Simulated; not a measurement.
The starting structures come from a database of crystals and need not be the phases stable at ambient conditions.

 Where the default PAW files enter, the runs use the earlier of the program's two default sets.

Crystal: Al2ZnTe4 (I-4, not sure to be the ambient phase, 7 atoms a cell, 30.9 Å³ an atom); both levels run on this one cell.

Complex bands along the normal of (001) by the program (plane waves, PAW, no spin-orbit coupling). r2SCAN gives a gap of 2.14 eV and a slowest mid-gap decay of 0.176 1/Å.

**Question.** What does PBE give on the same cell, and what does that do to the current through 2 nm?

**Answer.** Gap 1.73 eV, κ = 0.147 1/Å. The mid-gap transmission through 2 nm changes by exp(2 × 20 × (0.176 − 0.147)) = a factor of 3.2 against r2SCAN.

The program is a code for electronic structure.
